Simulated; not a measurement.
# CsPbCl3, response to strain

The reference is CsPbCl₃ in the cubic perovskite structure (space group Pm-3m, No. 221; a = 5.6188 Å).

Strains are applied to the cell and any free atomic positions relax.

Method: Kohn–Sham DFT with the PBEsol functional, run with PAW and 420 eV plane waves, scalar-relativistic without spin-orbit coupling.

```json
[
 {"isotropic strain (%)": "-1.23", "band gap (eV)": "1.66"},
 {"isotropic strain (%)": "0", "band gap (eV)": "1.83"},
 {"isotropic strain (%)": "1.32", "band gap (eV)": "?"},
 {"isotropic strain (%)": "1.77", "band gap (eV)": "2.05"}
]
```

**Question.** Fit E_g = E₀ + Dε (ε in %) to the rows shown and predict the withheld row.

**Answer.** Least squares on the printed values gives E₀ = 1.82 eV, D = 130 meV per % of strain (largest residual 0.01 eV); this predicts 1.99 eV, and the run gives 2.00 eV, in agreement.

With Pb present, leaving out spin-orbit coupling can change the band edges. Stability against distortions was not tested. Many cubic perovskites are stable only at high temperature; tilts and polar distortions were not tested. This is not the structure that CsPbCl3 has at room temperature and ambient pressure.
